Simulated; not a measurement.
Consider the following.

Host crystal: monolayer 1H MoS2, with a band gap (PBE, scalar-relativistic without spin-orbit coupling).

End structure of H2O on monolayer 1H MoS2, one in a 3x3 cell, started at the site 'top S':

```xyz
30
Lattice="9.5540 0.0000 0.0000 -4.7770 8.2740 0.0000 0.0000 0.0000 22.5000" Properties=species:S:1:pos:R:3 pbc="T T T"
Mo     0.0009     1.8381    11.2498
Mo    -1.5917     4.5963    11.2498
Mo    -3.1844     7.3553    11.2485
Mo     3.1841     1.8378    11.2489
Mo     1.5923     4.5967    11.2500
Mo     0.0004     7.3545    11.2498
Mo     6.3699     1.8384    11.2497
Mo     4.7774     4.5965    11.2492
Mo     3.1850     7.3549    11.2497
S      1.5926     0.9187    12.8120
S      0.0004     3.6767    12.8130
S     -1.5926     6.4356    12.8123
S      4.7768     0.9193    12.8124
S      3.1849     3.6767    12.8123
S      1.5928     6.4354    12.8127
S      7.9624     0.9193    12.8129
S      6.3696     3.6771    12.8123
S      4.7777     6.4355    12.8120
S      1.5923     0.9194     9.6851
S      0.0004     3.6770     9.6869
S     -1.5916     6.4350     9.6867
S      4.7774     0.9189     9.6868
S      3.1846     3.6772     9.6868
S      1.5926     6.4353     9.6871
S      7.9621     0.9194     9.6867
S      6.3700     3.6770     9.6868
S      4.7771     6.4353     9.6863
O      1.6385     1.1735    16.6418
H      2.3755     1.8043    16.6414
H      2.0718     0.3059    16.6284
```

Slab: 30 atoms; k 2x2x1, smearing 0.01 eV, dipole-corrected; 1 atoms held, the rest relaxed; no symmetry held; no spin, no spin-orbit, no U, no dispersion correction. At the end no host atom lies within bonding distance. In PBE it is, or lies within 0.03 eV of, the lowest of the starts that converged.

A negative adsorption energy means that the adsorbate is more stable on the surface than in its reference.

Task: Give the adsorption energy against H2O(g) at the level PBE.

Result: -0.020 eV

Task: Predict the change of the step from the bottom to the top vacuum level, against the clean slab from PBE.

Result: 0.003 eV
